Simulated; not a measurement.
Start of a relaxation of PbTiO3/KNbO3 cubic perovskite (001) superlattice K3Nb4Pb5Ti4O24 on SrTiO3, with like interfaces (PbTiO3 and KNbO3 held in this type, which need not be the stable form; untilted and non-polar, as the cell's symmetry holds it, where a distortion can lie lower):

```xyz
40
Lattice="3.9365 0.0000 0.0000 0.0000 3.9365 0.0000 0.0000 0.0000 32.4345" Properties=species:S:1:pos:R:3 pbc="T T T"
Pb     0.0000     0.0000     0.0000
O      1.9682     1.9682     0.0000
Ti     1.9682     1.9682     1.9937
O      1.9682     0.0000     1.9937
O      0.0000     1.9682     1.9937
Pb     0.0000     0.0000     3.9874
O      1.9682     1.9682     3.9874
Ti     1.9682     1.9682     5.9811
O      1.9682     0.0000     5.9811
O      0.0000     1.9682     5.9811
Pb     0.0000     0.0000     7.9749
O      1.9682     1.9682     7.9749
Ti     1.9682     1.9682     9.9686
O      1.9682     0.0000     9.9686
O      0.0000     1.9682     9.9686
Pb     0.0000     0.0000    11.9623
O      1.9682     1.9682    11.9623
Ti     1.9682     1.9682    13.9560
O      1.9682     0.0000    13.9560
O      0.0000     1.9682    13.9560
Pb     0.0000     0.0000    15.9497
O      1.9682     1.9682    15.9497
Nb     1.9682     1.9682    17.9816
O      1.9682     0.0000    17.9816
O      0.0000     1.9682    17.9816
K      0.0000     0.0000    20.0518
O      1.9682     1.9682    20.0518
Nb     1.9682     1.9682    22.1219
O      1.9682     0.0000    22.1219
O      0.0000     1.9682    22.1219
K      0.0000     0.0000    24.1921
O      1.9682     1.9682    24.1921
Nb     1.9682     1.9682    26.2622
O      1.9682     0.0000    26.2622
O      0.0000     1.9682    26.2622
K      0.0000     0.0000    28.3324
O      1.9682     1.9682    28.3324
Nb     1.9682     1.9682    30.4025
O      1.9682     0.0000    30.4025
O      0.0000     1.9682    30.4025
```

Method: PBE (plane waves to 420 eV, PAW). No spin–orbit coupling; the runs are not spin-polarised. Its k-point mesh 9×9×1, Fermi–Dirac width 0.05 eV.

Held fixed: cell quantities a, b, angles; free forces relaxed under 0.02 eV/Å.

Question: What does it relax into, and how much energy is released?

Answer: The energy falls by 0.469 eV, and the end has space group P4/mmm, which the start had and the run cannot lower.

```xyz
40
Lattice="3.9365 0.0000 0.0000 0.0000 3.9365 0.0000 0.0000 0.0000 32.4516" Properties=species:S:1:pos:R:3 pbc="T T T"
Pb     0.0000     0.0000     0.0907
O      1.9682     1.9682    -0.0178
Ti     1.9682     1.9682     1.9781
O      1.9682     0.0000     1.9692
O      0.0000     1.9682     1.9692
Pb     0.0000     0.0000     4.0222
O      1.9682     1.9682     3.9791
Ti     1.9682     1.9682     5.9829
O      1.9682     0.0000     5.9776
O      0.0000     1.9682     5.9776
Pb     0.0000     0.0000     7.9791
O      1.9682     1.9682     7.9791
Ti     1.9682     1.9682     9.9752
O      1.9682     0.0000     9.9806
O      0.0000     1.9682     9.9806
Pb     0.0000     0.0000    11.9359
O      1.9682     1.9682    11.9791
Ti     1.9682     1.9682    13.9800
O      1.9682     0.0000    13.9889
O      0.0000     1.9682    13.9889
Pb     0.0000     0.0000    15.8675
O      1.9682     1.9682    15.9760
Nb     1.9682     1.9682    18.1278
O      1.9682     0.0000    17.9943
O      0.0000     1.9682    17.9943
K      0.0000     0.0000    20.1418
O      1.9682     1.9682    20.0570
Nb     1.9682     1.9682    22.1988
O      1.9682     0.0000    22.1460
O      0.0000     1.9682    22.1460
K      0.0000     0.0000    24.2049
O      1.9682     1.9682    24.2049
Nb     1.9682     1.9682    26.2109
O      1.9682     0.0000    26.2638
O      0.0000     1.9682    26.2638
K      0.0000     0.0000    28.2680
O      1.9682     1.9682    28.3527
Nb     1.9682     1.9682    30.2819
O      1.9682     0.0000    30.4155
O      0.0000     1.9682    30.4155
```
